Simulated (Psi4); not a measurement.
Psi4 1.11, PBE/def2-svp: Al(Me)3(AsH3) ([AsH3].[CH3][Al]([CH3])[CH3]), 17 atoms. The geometry is a generated start, not checked to be a minimum at this level.

```yaml
task: energy
method: pbe
basis: def2-svp
memory: 3 GB
maxiter: 100
keys_of_the_molecule_block: symmetry c1
scf_type: df (default)
guess: auto, which took SAD (default)
scf_initial_accelerator: adiis (default)
e_convergence: 1e-06 (default)
d_convergence: 1e-06 (default)
dft_radial_points: 75 (default)
dft_spherical_points: 302 (default)
basis_functions: 152
grid_points: 364313
```

```xyz
17

Al    -0.5344     0.3926     0.5100
C      0.1242     2.1751    -0.1029
H      0.9439     2.0890    -0.8288
H      0.5087     2.7900     0.7189
H     -0.6555     2.7689    -0.5927
C      0.2522    -0.4643     2.1349
H      0.6445     0.2595     2.8565
H      1.0922    -1.1226     1.8747
H     -0.4654    -1.0870     2.6796
C     -2.0805    -0.4600    -0.4250
H     -2.8632     0.2630    -0.6823
H     -2.5647    -1.2373     0.1769
H     -1.7863    -0.9393    -1.3696
As     1.4615    -1.0384    -1.3120
H      2.0593    -0.4581    -2.5563
H      1.0826    -2.2605    -2.0885
H      2.7810    -1.6704    -0.9935
```

One run each on 2 threads. Values of diis_max_vecs tried: 3, 6, 10 (default), 20.

Task: Predict the course of the SCF iterations along this series.

Result: Fewest SCF iterations, within one of each other: 6 with 9, 10 (default) with 9, 20 with 9. The count rises to 14 at 3. All converge to one solution.

| diis_max_vecs | SCF iterations | end |
|---|---|---|
| 3 | 14 | same solution |
| 6 | 9 | same solution |
| 10 (default) | 9 | same solution |
| 20 | 9 | same solution |
